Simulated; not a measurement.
Consider this model of amorphous Hf$_{6}$Si$_{14}$O$_{40}$. The frame is taken from the quench, at a set temperature of 300 K (mean kinetic temperature of the stretch 324 K), run with the CHGNet potential and a short-range wall. O atoms were pushed apart under 1.9 Å during the dynamics, to hinder bonds among them. The volume is set by the preparation, not predicted. It is a model cell: composition and starting density were chosen by hand, and all elements were melted together. The stretch lasted under a few ps.

```
CELL_PARAMETERS angstrom
      9.29554     0.00000     0.00000
      0.00000     9.29554     0.00000
      0.00000     0.00000     9.29554
ATOMIC_POSITIONS crystal
  Hf 0.05699 0.84400 0.45835
  Hf 0.92349 0.37518 0.49175
  Hf 0.06566 0.20938 0.80444
  Hf 0.78870 0.77023 0.08861
  Hf 0.50594 0.52006 0.12986
  Hf 0.85857 0.67876 0.72714
  Si 0.81782 0.06493 0.29621
  Si 0.70595 0.62924 0.40882
  Si 0.76400 0.25260 0.04571
  Si 0.34420 0.29010 0.96158
  Si 0.16462 0.52506 0.27047
  Si 0.13883 0.89479 0.01010
  Si 0.00544 0.47434 0.96386
  Si 0.72503 0.15172 0.61275
  Si 0.41321 0.77303 0.89160
  Si 0.45107 0.28472 0.65987
  Si 0.25420 0.11872 0.49051
  Si 0.49549 0.59449 0.63639
  Si 0.64461 0.98168 0.86326
  Si 0.27761 0.13425 0.16204
  O  0.52163 0.70950 0.02284
  O  0.69257 0.63965 0.22894
  O  0.39684 0.44395 0.62620
  O  0.00109 0.82459 0.66066
  O  0.81504 0.73648 0.48394
  O  0.69017 0.13066 0.94748
  O  0.73042 0.93756 0.20447
  O  0.08885 0.02484 0.89917
  O  0.42844 0.18447 0.08790
  O  0.72540 0.13609 0.43632
  O  0.36997 0.21946 0.80580
  O  0.08604 0.40000 0.36341
  O  0.67237 0.00545 0.68615
  O  0.41771 0.17128 0.53290
  O  0.23962 0.96798 0.13543
  O  0.24286 0.77558 0.92651
  O  0.23490 0.17712 0.32558
  O  0.90048 0.61411 0.93356
  O  0.47513 0.93821 0.87711
  O  0.33207 0.49308 0.24892
  O  0.95615 0.50222 0.65187
  O  0.74454 0.45525 0.41805
  O  0.53981 0.63917 0.46537
  O  0.64973 0.59779 0.71628
  O  0.89738 0.32040 0.94490
  O  0.95194 0.99831 0.36970
  O  0.39649 0.45658 0.96406
  O  0.19256 0.24369 0.04504
  O  0.62816 0.28384 0.67292
  O  0.65430 0.37001 0.09906
  O  0.07832 0.51116 0.11307
  O  0.13760 0.67761 0.34977
  O  0.76072 0.85421 0.88767
  O  0.99894 0.82864 0.08591
  O  0.15984 0.18815 0.60778
  O  0.24459 0.94391 0.48586
  O  0.88328 0.20700 0.66491
  O  0.39659 0.71643 0.72083
  O  0.85643 0.19555 0.18882
  O  0.12150 0.42183 0.84887
```

Computed with PBE, scalar-relativistic without spin-orbit coupling (plane waves to 420 eV, PAW). Sampling: the zone centre alone; Fermi-Dirac width 0.02 eV; no spin polarisation.

**Question.** What static pressure (without the ions' kinetic part) does the frame have on this sampling and cutoff?

**Answer.** 3.11 GPa

**Question.** Which atoms bear the largest forces, and how large is the r.m.s. force component?

**Answer.** O55 (4.21 eV/Å along [-0.72, 0.42, 0.55]), Si17 (4.02 eV/Å along [0.66, -0.54, -0.52]), Si7 (2.87 eV/Å along [-0.97, -0.25, -0.02]), Hf1 (2.34 eV/Å along [0.43, -0.71, 0.56]), Hf6 (2.21 eV/Å along [-0.24, 0.30, -0.92]), Si19 (2.18 eV/Å along [-0.08, 0.51, -0.85]), Hf4 (2.07 eV/Å along [0.71, 0.60, -0.38]), Si10 (2.03 eV/Å along [0.56, 0.35, 0.75]). The r.m.s. component is 0.84 eV/Å.
